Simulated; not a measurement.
**Response to strain in Se**

Take Se (space group P3_121, No. 152; made of chains) as the base.

```
Se
1.0
    4.50569     0.00000     0.00000
   -2.25284     3.90204     0.00000
    0.00000     0.00000     4.99129
Se
3
Direct
  0.21709   0.00000   0.83333
  0.00000   0.21709   0.16667
  0.78291   0.78291   0.50000
```

Cartesian axes are those of the cell as printed.

Strains are applied to the cell and any free atomic positions relax; under biaxial strain the out-of-plane vector relaxes too.

Level of theory: r2SCAN (PAW, spin-orbit coupling left out).

Notes on the quantities. energy relative to the base: free energy F.

| change | electron mass | energy relative to the base | shortest interatomic distance | width of the top valence band |
|---|---|---|---|---|
| base | 0.18 mₑ along c, 0.43 mₑ across (at H) | 0 meV/atom | 237.5 pm | 1.40 eV |
| biaxial strain −0.57 %, plane normal [001], relaxed out of plane | 0.17 mₑ out of plane, 0.41 mₑ in plane (at H) | – | 237.6 pm | 1.44 eV |
| biaxial strain +0.95 %, plane normal [001], relaxed out of plane | 0.19 mₑ out of plane, 0.47 mₑ in plane (at H) | – | 237.2 pm | 1.32 eV |
| isotropic strain −1.42 % | 0.18 mₑ along c, 0.39 mₑ across (at H) | +3.3 meV/atom | 237.2 pm | 1.57 eV |
| isotropic strain +0.51 % | 0.17 mₑ along c, 0.45 mₑ across (at H) | +0.4 meV/atom | 237.6 pm | 1.34 eV |
| isotropic strain +0.71 % | 0.17 mₑ along c, 0.45 mₑ across (at H) | +0.8 meV/atom | 237.6 pm | 1.32 eV |
| isotropic strain +5.55 % | 0.16 mₑ along c, 0.59 mₑ across (at H) | +40 meV/atom | 239.3 pm | 0.97 eV |
| tensor shear ε_xy = −0.91 % | – | +0.1 meV/atom | 237.4 pm | – |
| tensor shear ε_yz = −3.70 % | 0.37 mₑ along x, 0.50 mₑ along y, 0.18 mₑ along z (off the base's special points) | [?] | [?] | – |

### Question
What belongs in the blanks?

### Answer

- tensor shear ε_yz = −3.70 %, energy relative to the base: +6.4 meV/atom
- tensor shear ε_yz = −3.70 %, shortest interatomic distance: 236.9 pm

The levels and masses belong to the bands next to the band gap. Effective masses come from finite differences of ±0.01 Å⁻¹. No phonon test of stability was made. No dispersion term is included, though the crystal is made of layers, chains or molecules, so its spacings can come out too wide. Labels are those of the standard path for the cell's own space group.
